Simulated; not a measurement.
Levels about the gap of amorphous Hf16O32 (48 atoms in a cell of 608 Å³, 9.20 g/cm³; zone centre alone, so wide bands show as single levels with stretches between that a denser mesh fills), at the geometry that PBE relaxed, where it gives -2.2 GPa on a denser mesh. The participation number counts the atoms over which a state spreads; weights are charges in smoothed Voronoi cells. The levels come from a single point, so bond lengths are those of that geometry. Method of the levels: PBE, scalar-relativistic without spin-orbit coupling. Sampling: the zone centre alone; Fermi-Dirac width 0.02 eV; no spin polarisation.

It comes from a melt-quench run on a machine-learned potential (CHGNet), relaxed afterwards by DFT. O atoms were pushed apart under 1.9 Å during the dynamics, to hinder bonds among them. The hot cell started wider than the set density and was brought back towards it in steps. It is the lowest in DFT energy of 8 quenches. It is a model cell: composition and starting density were chosen by hand, and all elements were melted together. No dispersion term was used. Its density started from a set value of 9.20 and ended at 9.20 g/cm³. The quench (nominally 240 K/ps over its main leg) was far faster than any real one, so the model tends to hold more defects than a real film. Values belong to this one cell and scatter from quench to quench. The volume was held where the preparation left it and the shape relaxed, at a PBE pressure of -2.2 GPa (tension). Stress components on the final sampling reach 2.2 GPa.

```json
[
 {"E - E(highest filled), eV": "-0.44", "filling": "filled", "participation number": "12.5", "largest on": "O, 3 neighbours", "weight O": "0.95", "weight Hf": "0.05"},
 {"E - E(highest filled), eV": "-0.37", "filling": "filled", "participation number": "19.2", "largest on": "O, 3 neighbours", "weight O": "0.95", "weight Hf": "0.05"},
 {"E - E(highest filled), eV": "-0.35", "filling": "filled", "participation number": "24.3", "largest on": "O, 3 neighbours", "weight O": "0.95", "weight Hf": "0.05"},
 {"E - E(highest filled), eV": "-0.22", "filling": "filled", "participation number": "11.5", "largest on": "O, 3 neighbours", "weight O": "0.95", "weight Hf": "0.05"},
 {"E - E(highest filled), eV": "-0.21", "filling": "filled", "participation number": "16.8", "largest on": "O, 3 neighbours", "weight O": "0.95", "weight Hf": "0.05"},
 {"E - E(highest filled), eV": "-0.05", "filling": "filled", "participation number": "8.8", "largest on": "O, 2 neighbours", "weight O": "0.95", "weight Hf": "0.05"},
 {"E - E(highest filled), eV": "0.00", "filling": "filled", "participation number": "9.9", "largest on": "O, 2 neighbours", "weight O": "0.96", "weight Hf": "0.04"},
 {"E - E(highest filled), eV": "4.11", "filling": "empty", "participation number": "23.1", "largest on": "Hf, 5 neighbours", "weight O": "0.42", "weight Hf": "0.58"},
 {"E - E(highest filled), eV": "4.12", "filling": "empty", "participation number": "12.2", "largest on": "Hf, 7 neighbours", "weight O": "0.38", "weight Hf": "0.62"},
 {"E - E(highest filled), eV": "4.33", "filling": "empty", "participation number": "25.0", "largest on": "Hf, 6 neighbours", "weight O": "0.41", "weight Hf": "0.59"},
 {"E - E(highest filled), eV": "4.51", "filling": "empty", "participation number": "15.2", "largest on": "Hf, 8 neighbours", "weight O": "0.36", "weight Hf": "0.64"},
 {"E - E(highest filled), eV": "4.57", "filling": "empty", "participation number": "23.2", "largest on": "Hf, 6 neighbours", "weight O": "0.38", "weight Hf": "0.62"},
 {"E - E(highest filled), eV": "4.61", "filling": "empty", "participation number": "24.7", "largest on": "Hf, 8 neighbours", "weight O": "0.41", "weight Hf": "0.59"},
 {"E - E(highest filled), eV": "4.67", "filling": "empty", "participation number": "21.4", "largest on": "Hf, 6 neighbours", "weight O": "0.40", "weight Hf": "0.60"}
]
```

Most localised among these is the filled level at -0.05 eV, on a O atom, which has 2 neighbours (Hf 2.00 Å, Hf 2.02 Å).
